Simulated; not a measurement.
A periodic model of liquid or glassy (it is in mid-quench) In9Ga9Zn9O36H2: The frame is taken from the quench, at a set temperature of 1667 K (mean kinetic temperature of the ramp that ends there 1926 K), run with the CHGNet potential and a short-range wall. O atoms were pushed apart under 1.9 Å during the dynamics, to hinder bonds among them. The volume is set by the preparation, not predicted. It is a model cell: composition and starting density were chosen by hand, and all elements were melted together. Formal charges leave 2 electrons over. The stretch lasted under a few ps.

```xyz
65
Lattice="9.3030 0.0000 0.0000 0.0000 9.3030 0.0000 0.0000 0.0000 9.3030" Properties=species:S:1:pos:R:3 pbc="T T T"
In     6.4645     8.4458     1.4609
In     8.0522     1.2849     6.2426
In     0.6579     0.6658     0.3414
In     2.5007     3.4764     1.1203
In     7.2791     5.3427     5.5890
In     5.0478     4.9478     7.8236
In     7.9792     7.4234     7.9497
In     5.4819     8.9727     7.1896
In     5.5642     4.4064     2.7255
Ga     2.4054     1.7809     4.0588
Ga     0.5906     3.5899     5.7050
Ga     2.0974     9.2170     6.0566
Ga     4.3994     6.6086     4.7599
Ga     1.6299     5.9738     7.4729
Ga     7.7183     7.9487     4.2311
Ga     5.0956     2.8269     5.1828
Ga     8.2021     2.5361     2.3812
Ga     3.4382     0.8384     1.0493
Zn     5.1121     0.5786     4.2352
Zn     1.7508     4.6713     3.0844
Zn     8.5993     4.2633     9.0321
Zn     6.0929     2.0955     0.0786
Zn     3.0538     1.9740     7.6247
Zn     0.3922     9.2247     2.9066
Zn     1.1528     7.0273     4.6164
Zn     8.1294     5.6271     2.2138
Zn     4.0656     6.6102     0.6980
O      1.2652     4.9978     8.7667
O      3.3584     0.1128     7.6699
O      3.2663     8.1607     1.1608
O      9.0673     7.1084     3.1703
O      0.7283     0.5606     7.1503
O      8.7749     0.0045     4.7117
O      8.2504     0.8715     2.0539
O      4.2295     2.8787     3.6042
O      4.3027     4.8759     0.8637
O      6.3483     6.2179     1.9880
O      6.3326     8.6065     3.4349
O      1.8290     0.0026     4.0523
O      0.3172     3.8143     1.7286
O      1.8154     1.5428     1.9957
O      1.0539     2.9554     3.9786
O      7.4043     3.8941     3.7188
O      5.3243     2.6993     6.9914
O      5.4820     5.1937     4.7850
O      2.2091     3.7334     6.2679
O      7.2015     5.2861     8.2538
O      6.1625     7.4225     8.9830
O      1.7416     7.5756     6.2811
O      6.5285     1.7150     4.7070
O      3.3462     1.3416     5.5678
O      2.8453     6.0196     3.8078
O      9.1967     8.1293     9.2915
O      6.9896     3.4085     1.2304
O      7.0702     0.5643     8.0072
O      0.3761     5.5788     5.8227
O      4.4660     8.2652     5.6037
O      8.5653     3.0995     6.7260
O      7.2062     7.3695     5.9767
O      3.6670     2.5125     0.0076
O      0.3623     2.6333     9.0900
O      3.6121     5.8396     6.8255
O      5.2715     0.9619     1.4560
H      2.8492     4.3644     6.5514
H      0.2091     2.2824     8.1742
```

All values below come from PBE, scalar-relativistic without spin-orbit coupling (plane waves to 420 eV, PAW). Sampling: the zone centre alone; Fermi-Dirac width 0.1 eV; no spin polarisation.

Problem. What static pressure (without the ions' kinetic part) does the frame have on this sampling and cutoff?

Solution. 86.6 kbar

Problem. Predict the force on each atom.

Solution. 
```
atom     Fx     Fy     Fz
----  -----  -----  -----
In1   -0.37  -0.01  -1.17
In2    0.14  -2.41  -0.98
In3   -0.98  -1.55  -2.04
In4   -2.93   3.47  -0.35
In5    3.87  -2.37   1.11
In6    1.96  -1.62   2.04
In7    0.03  -0.39  -0.09
In8   -2.75  -0.67   1.43
In9    0.09  -0.36  -1.98
Ga10   0.74  -0.35  -1.01
Ga11  -0.90   1.79  -1.52
Ga12   1.12   2.39   1.01
Ga13  -2.94   1.33   1.32
Ga14   1.52   3.42  -4.45
Ga15   1.19   0.07   1.32
Ga16   0.58   0.21   2.02
Ga17  -0.21   4.74   1.68
Ga18   1.57  -3.55  -0.23
Zn19  -0.49  -1.98  -0.43
Zn20  -0.94   0.54   1.40
Zn21   0.39  -0.06   0.23
Zn22   0.11  -0.04  -0.36
Zn23   0.04   0.59  -2.02
Zn24  -0.52  -0.42   0.72
Zn25   0.28  -0.64  -1.01
Zn26   0.76  -0.70   0.15
Zn27  -0.32   2.55   0.49
O28   -0.64  -1.21   2.85
O29    1.15  -0.49   1.59
O30   -0.19   1.88   0.18
O31   -0.11  -0.31   0.05
O32   -0.73   1.86   0.68
O33   -0.25   0.69   1.02
O34    0.65  -3.19  -1.73
O35   -1.22   0.23  -1.40
O36   -0.33  -1.84  -0.22
O37    0.27   0.41   0.66
O38   -2.30  -0.29  -0.32
O39    1.91  -0.62   0.61
O40   -0.29   2.57   1.51
O41    2.18  -0.46  -1.22
O42   -1.18   1.11   1.12
O43    1.48   0.84  -0.04
O44   -0.59   2.07   1.13
O45   -1.32  -1.02  -0.03
O46    2.08  -2.94   1.34
O47   -0.09  -0.06  -2.05
O48   -1.80   1.48  -0.95
O49   -0.61  -4.21   1.76
O50   -0.08   0.22   0.95
O51    0.87   1.09  -0.76
O52    0.15   0.37  -0.02
O53    0.49  -0.35   1.65
O54   -0.50  -0.48  -1.11
O55    0.32   0.88   0.44
O56   -1.66  -1.50  -0.12
O57    0.14  -0.89  -2.45
O58   -0.89   1.88   0.57
O59   -0.28   0.07   0.30
O60    1.84  -2.32  -1.33
O61   -0.02  -1.73  -1.34
O62   -0.83   0.16  -0.05
O63   -0.20  -0.37  -0.18
H64    1.24   1.88   0.05
H65    0.31   0.60  -0.39
```
(forces in eV/Å)
